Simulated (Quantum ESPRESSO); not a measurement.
```xyz
2
Lattice="3.5141 0.0000 0.0000 0.0000 3.5141 0.0000 0.0000 0.0000 3.5141" Properties=species:S:1:pos:R:3 pbc="T T T"
Lu     1.7571     1.7571     1.8071
Au     0.0000     0.0000     0.0000
```

Computed with PBEsol, PSlibrary ultrasoft (PBE) pseudopotentials (plane waves; Quantum ESPRESSO).

The set-up and first iterations of a Quantum ESPRESSO log for LuAu (P4mm, 2 atoms in the cell):

```
     Message from routine iosys:
     BEWARE:  force calculation with tetrahedra (not recommanded)
     Message from routine iosys:
     BEWARE: stress calculation with tetrahedra (not recommanded)
     file Lu.pbe-spdn-rrkjus_psl.1.0.0.UPF: wavefunction(s)  5P renormalized

     Message from routine setup:
     using ibrav=0 with symmetry is DISCOURAGED, use correct ibrav instead
     [opt_tetra]  Optimized tetrahedron method is used.
     G-vector sticks info
     --------------------
     sticks:   dense  smooth     PW     G-vecs:    dense   smooth      PW
     Sum        1581     697    221                47257    13949    2469

     bravais-lattice index     =            0
     lattice parameter (alat)  =       6.6407  a.u.
     unit-cell volume          =     292.8540 (a.u.)^3
     number of atoms/cell      =            2
     number of atomic types    =            2
     number of electrons       =        22.00
   [... lines left out ...]
     Using radial grid of 1279 points,  6 beta functions with:
     Q(r) pseudized with 0 coefficients

     atomic species   valence    mass     pseudopotential
     Lu               11.00   174.96680     Lu( 1.00)
     Au               11.00   196.96660     Au( 1.00)

      8 Sym. Ops. (no inversion) found

   Cartesian axes

     site n.     atom                  positions (alat units)
         1        Lu     tau(   1) = (   0.5000000   0.5000000   0.5142280  )
         2        Au     tau(   2) = (   0.0000000   0.0000000   0.0000000  )

   Crystallographic axes

     site n.     atom                  positions (cryst. coord.)
         1        Lu     tau(   1) = (  0.5000000  0.5000000  0.5142280  )
         2        Au     tau(   2) = (  0.0000000  0.0000000  0.0000000  )

     number of k points=    40 (tetrahedron method)
                       cart. coord. in units 2pi/alat
        k(    1) = (   0.0000000   0.0000000   0.0000000), wk =   0.0092593
        k(    2) = (   0.0000000   0.0000000   0.1666667), wk =   0.0185185
        k(    3) = (   0.0000000   0.0000000   0.3333333), wk =   0.0185185
   [... 37 lines left out ...]

     Dense  grid:    47257 G-vectors     FFT dimensions: (  45,  45,  45)

     Smooth grid:    13949 G-vectors     FFT dimensions: (  30,  30,  30)

     Initial potential from superposition of free atoms

     starting charge      21.9842, renormalised to      22.0000
     Self-consistent Calculation

     iteration #  1     ecut=    50.00 Ry     beta= 0.70

---- Real-time Memory Report at c_bands before calling an iterative solver
           194 MiB given to the printing process from OS
            46 MiB allocation reported by mallinfo(arena+hblkhd)
------------------

     total energy              =    -209.71398975 Ry
     estimated scf accuracy    <       0.27057269 Ry

     iteration #  2     ecut=    50.00 Ry     beta= 0.70

---- Real-time Memory Report at c_bands before calling an iterative solver
           216 MiB given to the printing process from OS
            59 MiB allocation reported by mallinfo(arena+hblkhd)
------------------

     total energy              =    -209.80212968 Ry
     estimated scf accuracy    <       0.29726596 Ry

     iteration #  3     ecut=    50.00 Ry     beta= 0.70

---- Real-time Memory Report at c_bands before calling an iterative solver
           216 MiB given to the printing process from OS
            60 MiB allocation reported by mallinfo(arena+hblkhd)
------------------

     total energy              =    -209.84727304 Ry
     estimated scf accuracy    <       0.00445338 Ry
```

Q: How does the run end?

A: The run ended unconverged after 100 iterations. It gives no final result for the task that was set. The log goes on:

```
   [... 95 blocks of this kind left out ...]

     iteration # 99     ecut=    50.00 Ry     beta= 0.70

---- Real-time Memory Report at c_bands before calling an iterative solver
           219 MiB given to the printing process from OS
            63 MiB allocation reported by mallinfo(arena+hblkhd)
------------------

     total energy              =    -209.85226706 Ry
     estimated scf accuracy    <          1.8E-09 Ry

     iteration #100     ecut=    50.00 Ry     beta= 0.70

---- Real-time Memory Report at c_bands before calling an iterative solver
           219 MiB given to the printing process from OS
            63 MiB allocation reported by mallinfo(arena+hblkhd)
------------------

     total energy              =    -209.85226700 Ry
     estimated scf accuracy    <       0.00000579 Ry
     End of self-consistent calculation

     convergence NOT achieved after 100 iterations: stopping

   JOB DONE.
```

The starting cell comes from a database of computed structures (which also holds hypothetical and non-ambient phases and stackings), without a prior relaxation at this level. Its lattice was rescaled by up to half a per cent. One atom was moved a little off its site on purpose.

The run was DFT, PBEsol, plane waves, PSlibrary ultrasoft (PBE) pseudopotentials. Main settings of its input:

```
key                                                                              value
-----------  -------------------------------------------------------------------------
ecutwfc                                                                          50 Ry
ecutrho                                                                         450 Ry
occupations                                                             tetrahedra_opt
input_dft                                                                       pbesol
potentials   {Lu: Lu.pbe-spdn-rrkjus_psl.1.0.0.UPF, Au: Au.pbe-n-rrkjus_psl.1.0.0.UPF}
K_POINTS                                                         automatic 6 6 6 0 0 0
conv_thr                                                                      1e-10 Ry
mixing_beta                                                                        0.7
```
